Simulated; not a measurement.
Start from BeSe in the zinc blende structure (space group F-43m, No. 216; a = 5.129 Å). Axes: x, y, z lie along the cube axes.

Levels (PAW): PBEsol (420 eV, scalar-relativistic without spin-orbit coupling); HSE06 (420 eV, no spin-orbit coupling).

Its gap is 2.47 eV with PBEsol and 3.45 eV with HSE06.

It is then changed as follows: biaxial strain −1.41 %, plane normal [001], relaxed out of plane (Cartesian); in-plane vectors clamped, the third vector and the atoms free.

With PBEsol the gap becomes 2.32 eV.

Task: If the HSE06 correction stayed the same, what would the HSE06 gap be, and what does the HSE06 run give?

Result: A rigid correction of +0.98 eV gives 3.30 eV. The HSE06 run gives 3.29 eV, so the two effects roughly add.

Single points use the geometry relaxed with PBEsol. The hybrid gap comes from the SCF mesh plus the semilocal run's edge points and a few special points and is an upper bound. No phonon test of stability was made.
